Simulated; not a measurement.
CdS under load (space group I-4m2): band-edge transport data

Data:

```yaml
crystal:
  lattice:
    - [0.00000, 3.10450, 2.56011]
    - [3.10450, 0.00000, 2.56011]
    - [3.10450, 3.10450, 0.00000]
  atoms:
    - { symbol: Cd, position: [0.00000, 0.00000, 0.00000] }
    - { symbol: S, position: [0.25000, 0.25000, 0.25000] }
```

These are r2SCAN with spin-orbit coupling, rigid bands (plane waves, PAW) values and carry that method's errors. Condition of this run: uniaxial stress zz = 2 GPa (compression positive) (the target of the relaxation). Cell: zinc-blende CdS (not the stable wurtzite phase), cell and atoms relaxed with r2SCAN, then loaded as said. The loaded cell is strongly flattened along z (half-edges of 2.56 Å along z and 3.10 Å along x and y), so these values don't show the response to a small elastic strain.

```
Property                                                                                                                                                             Result
---------------------------------------------------------------------------------------------------------------------------------------  ----------------------------------
band gap                                                                                                                                                            1.32 eV
electron conductivity mass (300 K, dilute)                                                                                               0.165 (x), 0.165 (y), 0.155 (z) mₑ
hole conductivity mass (300 K, dilute)                                                                                                      0.92 (x), 0.92 (y), 0.29 (z) mₑ
effective density of states N_c (300 K)                                                                                                                         1.6e18 cm⁻³
effective density of states N_v (300 K)                                                                                                                         1.2e19 cm⁻³
density-of-states mass, electrons                                                                                                                                  0.158 mₑ
density-of-states mass, holes                                                                                                                                       0.60 mₑ
Seebeck coefficient, n-type 1e19 cm⁻³, 300 K                                                                                                                       -96 μV/K
best n-type power factor at 300 K for τ = 10 fs (best axis; densities from 1e16 to 1e21 cm⁻³ tried, whether or not they can be reached)        1.54 μW/(cm·K²) at 3e18 cm⁻³
Seebeck coefficient, p-type 1e19 cm⁻³, 300 K                                                                                                                       245 μV/K
```

Rigid bands; masses and Seebeck coefficients take one relaxation time τ for all states and one kind of carrier; polarons and phonon drag are left out.
